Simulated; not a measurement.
For GeS (model structure, started from the h-BN type, P6₃/mmc, No. 194, 4 atoms in the cell), PBEsol (plane waves, PAW) gives:

```
Quantity                                Result
------------------------------  --------------
equilibrium lattice constant a         4.510 Å
c axis length                          5.384 Å
enthalpy of formation           -0.104 eV/atom
```

Q: What does PBE-D3(BJ) (plane waves, PAW) give for the same quantities?

A: 
- lattice constant a: 4.595 Å (rises by 1.9 %)
- lattice parameter c: 5.569 Å (grows by 3.4 %)
- formation enthalpy: -0.116 eV/atom (moves by -0.012 eV/atom)

Changes are worked out from the printed values.

Unless a cell is named, each level is at its own relaxed cell (PBEsol 23.71, PBE-D3(BJ) 25.46 Å³/atom).

Caveats: a distance lies near a switch of the dispersion term, which can move the cell (PBE-D3(BJ)). The program's density-functional and Hartree–Fock values are scalar-relativistic unless marked +SOC, with PAW data made under PBE.

A model structure was made by putting elements into a prototype or built by hand; it is no filed structure, need not be a known phase, and can be a saddle point held by its symmetry.
